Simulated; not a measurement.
Base system: NaF in the rock salt structure (space group Fm-3m, No. 225).

```xyz
2
Lattice="0.0000 2.3508 2.3508 2.3508 0.0000 2.3508 2.3508 2.3508 0.0000" Properties=species:S:1:pos:R:3 pbc="T T T"
F      0.0000     0.0000     0.0000
Na     2.3508     2.3508     2.3508
```

Cartesian axes are those of the cell as printed.

Computed with plane-wave PAW DFT at the PBE level (unnamed code 420 eV), scalar-relativistic without spin-orbit coupling.

One thing is altered: tensile biaxial strain of 0.94 % in the plane normal to [001], as in epitaxy on a mismatched substrate; the out-of-plane cell vector and the atoms relax.

### Question
What happens to the out-of-plane strain and in-plane stress?

### Answer
The out-of-plane strain amounts to -0.47 %; the mean in-plane stress (compression positive) amounts to -0.9 GPa.

Stability against distortions was not tested.
